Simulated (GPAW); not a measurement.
# A self-consistent single point of LiCr2N3 (Cmc2_1, 12 atoms in the cell) with GPAW

Method of the run: PBEsol, GPAW PAW datasets PBEsol (made by gpaw-setup) (plane waves; GPAW 25.7.0).

Input as run:

```python
from ase import Atoms
from ase.units import GPa
from gpaw import GPAW, PW

atoms = Atoms(['Li', 'Li', 'Cr', 'Cr', 'Cr', 'Cr', 'N', 'N', 'N', 'N', 'N', 'N'],
              cell=[[4.810985, -2.794575, 0.000000],
                    [4.810985, 2.794575, 0.000000],
                    [0.000000, 0.000000, 5.033910]],
              positions=[[4.810985, -0.900077, 2.595132],
                         [4.810985, 0.900077, 0.078177],
                         [1.598402, -0.924054, 2.575902],
                         [8.023568, 0.924054, 0.058947],
                         [8.023568, -0.924054, 2.575902],
                         [1.598402, 0.924054, 0.058947],
                         [1.801329, -0.828033, 0.701526],
                         [7.820641, 0.828033, 3.218481],
                         [7.820641, -0.828033, 0.701526],
                         [1.801329, 0.828033, 3.218481],
                         [4.810985, -1.163549, 0.474798],
                         [4.810985, 1.163549, 2.991753]],
              pbc=True)

atoms.set_initial_magnetic_moments([0.0, 0.0, 3.0, 3.0, 3.0, 3.0, 0.0, 0.0, 0.0, 0.0, 0.0, 0.0])

calc = GPAW(spinpol=True,
            mode=PW(950),
            xc='PBEsol',
            kpts=(4, 4, 4),
            occupations={'name': 'marzari-vanderbilt', 'width': 0.05},
            nbands=-18,
            convergence={'density': 1e-05, 'energy': 1e-05},
            symmetry={'symmorphic': False, 'tolerance': 0.0005},
            maxiter=100,
            txt='-')

atoms.calc = calc

energy = atoms.get_potential_energy()
print('Energy (eV):', round(energy, 6))
forces = atoms.get_forces()
print('Forces (eV/Ang):')
print(forces.round(5))
stress = atoms.get_stress()
print('Stress (GPa, Voigt):', (stress / GPa).round(4))
```

The program printed (abridged):

```
Input parameters:
  convergence: {density: 1e-05,
                energy: 1e-05}
  kpts: [4 4 4]
  maxiter: 100
  mode: {ecut: 950.0,
         name: pw}
  nbands: -18
  occupations: {name: marzari-vanderbilt,
                width: 0.05}
  spinpol: True
  symmetry: {symmorphic: False,
             tolerance: 0.0005}
  xc: PBEsol

species:
  Li:
    name: Lithium
    Z: 3.0
    valence: 1
    core: 2
    charge: 0.0
    file: Li.PBEsol.gz

    # Using partial waves for Li as LCAO basis

  Cr:
    name: Chromium
    Z: 24.0
    valence: 6
    core: 18
    charge: 0.0
    file: Cr.PBEsol.gz

    # Using partial waves for Cr as LCAO basis

  N:
    name: Nitrogen
    Z: 7.0
    valence: 5
    core: 2
    charge: 0.0
    file: N.PBEsol.gz

    # Using partial waves for N as LCAO basis

Reference energy: -123470.388729  # eV

Spin-polarized calculation.
Initial magnetic moment: 12.000000

Convergence criteria:
 Maximum [total energy] change in last 3 cyles: 1e-05 eV / valence electron
 Maximum integral of absolute [dens]ity change: 1e-05 electrons / valence electron
 Maximum integral of absolute [eigenst]ate change: 4e-08 eV^2 / valence electron
 Maximum number of scf [iter]ations: 100

Symmetries present (total): 4
Symmetries with fractional translations: 2
64 k-points: 4 x 4 x 4 Monkhorst-Pack grid
12 k-points in the irreducible part of the Brillouin zone
       k-points in crystal coordinates                weights
   0:     0.12500000   -0.12500000    0.12500000          4/64
   1:     0.12500000   -0.12500000    0.37500000          4/64
   2:     0.12500000    0.12500000    0.12500000          4/64
   3:     0.12500000    0.12500000    0.37500000          4/64
   4:     0.37500000   -0.37500000    0.12500000          4/64
   5:     0.37500000   -0.37500000    0.37500000          4/64
   6:     0.37500000   -0.12500000    0.12500000          8/64
   7:     0.37500000   -0.12500000    0.37500000          8/64
   8:     0.37500000    0.12500000    0.12500000          8/64
   9:     0.37500000    0.12500000    0.37500000          8/64
          ...
  11:     0.37500000    0.37500000    0.37500000          4/64

Wave functions: Plane wave expansion
  Cutoff energy: 950.000 eV
  Number of coefficients (min, max): 8977, 9033
  Pulay-stress correction: 0.000000 eV/Ang^3 (de/decut=0.000000)

Occupation numbers: Marzari-Vanderbilt:
  width: 0.0500  # eV

Eigensolver

Densities:
  Coarse grid: 40*40*36 grid
  Fine grid: 80*80*72 grid
  Total Charge: 0.000000

Density mixing:
  Method: difference
  Backend: pulay
  Linear mixing parameter: 0.05
  old densities: 5
  Damping of long wavelength oscillations: 50

Hamiltonian:
  XC and Coulomb potentials evaluated on a 80*80*72 grid
  External potential:
    NoExternalPotential

XC parameters: PBEsol with 2 nearest neighbor stencil

Number of atoms: 12
Number of atomic orbitals: 68
Number of bands in calculation: 52
Number of valence electrons: 56
Bands to converge: occupied

Density initialized from atomic densities
  52 bands from LCAO basis set

Atomic positions and initial magnetic moments

Positions:
   0 Li     4.810985   -0.900077    2.595132    ( 0.0000,  0.0000,  0.0000)
   1 Li     4.810985    0.900077    0.078177    ( 0.0000,  0.0000,  0.0000)
   2 Cr     1.598402   -0.924054    2.575902    ( 0.0000,  0.0000,  3.0000)
   3 Cr     8.023568    0.924054    0.058947    ( 0.0000,  0.0000,  3.0000)
   4 Cr     8.023568   -0.924054    2.575902    ( 0.0000,  0.0000,  3.0000)
   5 Cr     1.598402    0.924054    0.058947    ( 0.0000,  0.0000,  3.0000)
   6 N      1.801329   -0.828033    0.701526    ( 0.0000,  0.0000,  0.0000)
   7 N      7.820641    0.828033    3.218481    ( 0.0000,  0.0000,  0.0000)
   8 N      7.820641   -0.828033    0.701526    ( 0.0000,  0.0000,  0.0000)
   9 N      1.801329    0.828033    3.218481    ( 0.0000,  0.0000,  0.0000)
  10 N      4.810985   -1.163549    0.474798    ( 0.0000,  0.0000,  0.0000)
  11 N      4.810985    1.163549    2.991753    ( 0.0000,  0.0000,  0.0000)

Unit cell:
           periodic     x           y           z      points  spacing
  1. axis:    yes    4.810985   -2.794575    0.000000    40     0.1208
  2. axis:    yes    4.810985    2.794575    0.000000    40     0.1208
  3. axis:    yes    0.000000    0.000000    5.033910    36     0.1398

  Lengths:   5.563742   5.563742   5.033910
  Angles:   90.000000  90.000000  60.302361

Effective grid spacing dv^(1/3) = 0.1329

     iter     time        total  log10-change:  magmom
                         energy   eigst   dens
iter:   1 --:--:--  -108.741558                   +11.9705
iter:   2 --:--:--  -106.309474   -0.95  -0.76    +9.1911
iter:   3 --:--:--  -102.791447   -0.89  -0.83    +7.9103
iter:   4 --:--:--  -102.857234   -1.48  -1.18    +7.7373
iter:   5 --:--:--  -102.468593   -1.43  -1.07    +7.8860
iter:   6 --:--:--  -102.017348   -1.42  -1.28    +7.9599
   [... 4 lines left out ...]
iter:  11 --:--:--  -101.683287   -3.80  -2.64    +8.0054
iter:  12 --:--:--  -101.683745   -3.89  -2.56    +8.0040
iter:  13 --:--:--  -101.684963   -4.40  -2.69    +8.0011
iter:  14 --:--:--  -101.683914   -4.58  -2.61    +7.9997
iter:  15 --:--:--  -101.683749   -4.83  -2.75    +7.9999
iter:  16 --:--:--  -101.683826c  -4.21  -2.90    +7.9999
iter:  17 --:--:--  -101.683618c  -5.05  -3.11    +7.9999
iter:  18 --:--:--  -101.683797c  -5.18  -3.09    +7.9999
iter:  19 --:--:--  -101.683737c  -5.71  -3.13    +7.9998
iter:  20 --:--:--  -101.683775c  -5.26  -3.26    +7.9998
iter:  21 --:--:--  -101.683773c  -6.04  -3.91    +7.9998
iter:  22 --:--:--  -101.683772c  -6.48  -4.07    +7.9998
iter:  23 --:--:--  -101.683773c  -6.77  -4.24    +7.9998
iter:  24 --:--:--  -101.683772c  -7.27  -4.14    +7.9998
iter:  25 --:--:--  -101.683771c  -7.68c -4.27    +7.9998
iter:  26 --:--:--  -101.683771c  -7.51c -4.31    +7.9998
iter:  27 --:--:--  -101.683771c  -7.77c -4.54    +7.9998
iter:  28 --:--:--  -101.683771c  -7.67c -4.60    +7.9998
iter:  29 --:--:--  -101.683771c  -8.03c -4.94    +7.9998
iter:  30 --:--:--  -101.683771c  -8.29c -5.08c   +7.9998

Converged after 30 iterations.

Dipole moment: (-0.000000, 0.000000, -8.843133) |e|*Ang

Total magnetic moment: (0.000000, 0.000000, 7.999830)
Local magnetic moments:
   0 Li ( 0.000000,  0.000000,  0.006034)
   1 Li ( 0.000000,  0.000000,  0.006034)
   2 Cr ( 0.000000,  0.000000,  1.959145)
   3 Cr ( 0.000000,  0.000000,  1.959145)
   4 Cr ( 0.000000,  0.000000,  1.959145)
   5 Cr ( 0.000000,  0.000000,  1.959145)
   6 N  ( 0.000000,  0.000000, -0.055091)
   7 N  ( 0.000000,  0.000000, -0.055091)
   8 N  ( 0.000000,  0.000000, -0.055091)
   9 N  ( 0.000000,  0.000000, -0.055091)
  10 N  ( 0.000000,  0.000000, -0.048645)
  11 N  ( 0.000000,  0.000000, -0.048645)

Energy contributions relative to reference atoms: (reference = -123470.388729)

Kinetic:        -11.638994
Potential:      -21.503657
External:        +0.000000
XC:             -70.426960
Entropy (-ST):   +0.000941
Local:           +1.884900
SIC:             +0.000000
--------------------------
Free energy:   -101.683771
Extrapolated:  -101.683771

Spin contamination: 0.601930 electrons
Showing only first 2 kpts
                      Up                     Down
 Kpt  Band  Eigenvalues  Occupancy  Eigenvalues  Occupancy
  0    26      4.92170    1.00000      6.69185    0.00000
  0    27      5.18488    1.00000      6.84130    0.00000
  0    28      5.24389    1.00000      6.87663    0.00000
  0    29      5.43567    1.00000      7.10349    0.00000

  1    26      5.20554    1.00000      6.79567    0.00000
  1    27      5.22856    1.00000      6.98959    0.00000
  1    28      5.33619    1.00000      7.12143    0.00000
  1    29      5.45601    1.00000      7.41633    0.00000

Fermi level: 5.98890

No gap
No difference between direct/indirect transitions
Energy (eV): -101.683771

Forces in eV/Ang:
  0 Li    0.00000   -0.06742    0.05269
  1 Li    0.00000    0.06742    0.05269
  2 Cr    0.12784    0.07187   -0.03234
  3 Cr   -0.12784   -0.07187   -0.03234
  4 Cr   -0.12784    0.07187   -0.03234
  5 Cr    0.12784   -0.07187   -0.03234
  6 N     0.04071    0.08827    0.04726
  7 N    -0.04071   -0.08827    0.04726
  8 N    -0.04071    0.08827    0.04726
  9 N     0.04071   -0.08827    0.04726
 10 N     0.00000    0.03793   -0.08260
 11 N     0.00000   -0.03793   -0.08260

Stress tensor:
     0.020022    -0.000000     0.000000
    -0.000000     0.020481     0.000000
     0.000000     0.000000     0.024429
Stress (GPa, Voigt): [ 3.2079  3.2815  3.914   0.      0.     -0.    ]
```

The run converged in 30 iterations. GPAW prints stress with tension positive.

The Pulay-stress correction was zero in this run, and the stress was not tested against the cutoff.

The starting cell comes from a database of computed structures (which also holds hypothetical and non-ambient phases and stackings), without a prior relaxation at this level. The magnetic order is the one reached from the typed start; others were not searched systematically.

Cost on one core of a shared machine: roughly 7 min.
